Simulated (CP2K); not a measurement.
## Variants of one calculation on KLaZr₂O₆ (Fm-3m, 10 atoms in the cell)

```cif
data_K4La4O24Zr8
_chemical_formula_sum 'K4 La4 Zr8 O24'
_space_group_name_H-M_alt 'Fm-3m'
_space_group_IT_number 225
_space_group_name_Hall '-F 4 2 3'
_cell_length_a 8.37633
_cell_length_b 8.37633
_cell_length_c 8.37633
_cell_angle_alpha 90.000
_cell_angle_beta 90.000
_cell_angle_gamma 90.000
loop_
_atom_site_label
_atom_site_type_symbol
_atom_site_symmetry_multiplicity
_atom_site_Wyckoff_symbol
_atom_site_fract_x
_atom_site_fract_y
_atom_site_fract_z
_atom_site_occupancy
K1 K 4 b 0.50000 0.50000 0.50000 1
La1 La 4 a 0.00000 0.00000 0.00000 1
Zr1 Zr 8 c 0.25000 0.25000 0.25000 1
O1 O 24 d 0.00000 0.25000 0.25000 1
```
(The calculation used a cell of 10 atoms; values per cell refer to that cell.)

Base run A: PBEsol, GPW, DZVP-MOLOPT-SR-GTH basis, GTH-PBE potentials (GTH_POTENTIALS) in CP2K, self-consistent single point.

Its settings: CUTOFF = 500 Ry; REL_CUTOFF = 40 Ry; SMEAR/METHOD = FERMI_DIRAC; ELECTRONIC_TEMPERATURE = 580.23 K; KPOINTS/SCHEME = MONKHORST-PACK 3 3 3; XC_FUNCTIONAL = PBE:PBESOL; K/BASIS_SET = DZVP-MOLOPT-SR-GTH-q9; K/POTENTIAL = GTH-PBE-q9; La/BASIS_SET = DZVP-MOLOPT-SR-GTH-q11; La/POTENTIAL = GTH-PBE-q11; Zr/BASIS_SET = DZVP-MOLOPT-SR-GTH-q12; Zr/POTENTIAL = GTH-PBE-q12; O/BASIS_SET = DZVP-MOLOPT-SR-GTH-q6; O/POTENTIAL = GTH-PBE-q6; METHOD = GPW; EPS_DEFAULT = 1e-10; NGRIDS = 5; SCF_GUESS = ATOMIC; EPS_SCF = 1e-07; MAX_SCF = 100.

The starting cell comes from a database of computed structures (which also holds hypothetical and non-ambient phases and stackings), without a prior relaxation at this level. Values carry the incompleteness of an atom-centred basis. The potentials were made for another functional than the one used. In the base run, with a pressure of about -7 GPa the cell is away from its equilibrium volume at this level.

ΔF is the free energy per atom less that of run A. A dash stands where there is no value to compare (another energy zero or no entropy term, no result, no spin, no clean gap, or a mesh too coarse for one). Absolute energies have different zeros for different potentials, functionals, Hubbard and dispersion terms and are not compared across them.

Runs:
- B: CUTOFF: 500 Ry → 580 Ry
- C: FULL_GRID: default → T
- D: EPS_SCF: 1e-07 → 1e-12
- E: EPS_SCF: 1e-07 → 1e-08
- F: XC_FUNCTIONAL: PBE:PBESOL → GGA_X_PW91 + GGA_C_PW91 [PW91]
- G: REL_CUTOFF: 40 Ry → 50 Ry

| run | ΔF (meV/atom) | pressure (GPa) | largest force (eV/Å) | gap on the mesh (eV) | k-points |
|---|---|---|---|---|---|
| A | 0.00 | -6.89 | 0.000 | 2.589 | 14 |
| B | 0.77 | -6.90 | 0.000 | 2.589 | 14 |
| C | 0.00 | -6.89 | 0.000 | 2.589 | 27 |
| D | 0.00 | -6.89 | 0.000 | 2.589 | 14 |
| E | 0.00 | -6.89 | 0.000 | 2.589 | 14 |
| F | – | -3.25 | 0.014 | 2.654 | 14 |
| G | 0.02 | -6.89 | 0.000 | 2.589 | 14 |

Run F against A: The pressure goes from -6.89 to -3.25 GPa and the gap on the mesh goes from 2.589 to 2.654 eV. The largest force of 0.014 eV/Å is numerical noise, not an effect of the functional: symmetry makes the force on every atom of this ideal cubic structure zero. Zero forces here don't show that the structure is stable against distortion.

Run B against A: The free energy hardly moves (within 1 meV/atom), the pressure hardly changes (-6.89 to -6.90 GPa) and the gap on the mesh stays at 2.589 eV.
